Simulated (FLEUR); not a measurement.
# Short convergence ladders for TiAl (P4mm, 2 atoms in the cell)

```xyz
2
Lattice="2.8441 0.0000 0.0000 0.0000 2.8441 0.0000 0.0000 0.0000 4.0903" Properties=species:S:1:pos:R:3 pbc="T T T"
Ti     0.0000     0.0000     0.0500
Al     1.4221     1.4221     2.0452
```

Base method: PBE, all-electron FLAPW (FLEUR), scalar-relativistic valence run with FLEUR.

Base settings: Kmax = 4.1 1/bohr; GmaxXC = 16.4 1/bohr; xcFunctional = pbe; jspins = 1; l_soc = F; mode = hist; fermiSmearingEnergy = 0.00367493 Htr; mesh (inpgen div1-3) = 5 5 4; inpgen gamma flag = true; Gmax = 16.4 1/bohr.

**The k-point mesh at a smearing width of 0.02 eV**

In this ladder: fermiSmearingEnergy = 0.00073499 Htr. Moved along: kpt_gamma.

Only quantities that move along the ladder and can be compared are tabulated.

```csv
kpt_div,free energy less the last step's (meV/atom),largest difference of a force vector from the last step's (eV/Å)
4 4 3,38.29,0.005
6 6 4,-1.18,0.009
9 9 6,2.38,0.012
13 13 9,1.09,0.009
15 15 11,0.00,0.000
```

Coarsest kpt_div that holds the forces within 0.01 eV/Å: not settled: the last two steps still differ by 0.009 eV/Å, over half the tolerance, so the ladder does not show it.

Coarsest kpt_div that holds the free energy within 5 meV/atom of the last step, with all finer ones: 6 6 4; the step before is off by 38 meV/atom.

**The width of Fermi-Dirac smearing**

In this ladder: kpt_div = 8 8 7.

Narrow widths need finer meshes than wide ones, so the last steps can hold mesh noise.

Only quantities that move along the ladder and can be compared are tabulated; pressure and forces are left out, as mesh noise rules them at narrow widths.

```csv
fermiSmearingEnergy,free energy less the last step's (meV/atom),energy extrapolated to zero width less the last step's (meV/atom)
0.0367493 Htr,-1361.79,-89.11
0.0183747 Htr,-343.53,-4.36
0.0110248 Htr,-116.16,-4.14
0.00367493 Htr,0.00,0.00
```

Widest fermiSmearingEnergy that holds the free energy within 5 meV/atom: not settled: the last two steps still differ by 120 meV/atom, over half the tolerance, so the ladder does not show it.

Widest fermiSmearingEnergy that holds the energy extrapolated to zero width within 2 meV/atom: not settled: the last two steps still differ by 4.1 meV/atom, over half the tolerance, so the ladder does not show it.

The extrapolation to zero width removes most of the smearing's effect on the energy.

On the base run: the starting cell has typed, rounded lattice constants, without a prior relaxation at this level. Its lattice was rescaled by up to half a per cent. One atom was moved a little off its site on purpose. Spin polarisation is off. Values depend on the basis (sphere radii, cutoffs, local orbitals), which need not be converged.

Left out of this page: 2 runs of the series outside the window shown, repeating another row's setting, or not comparable.
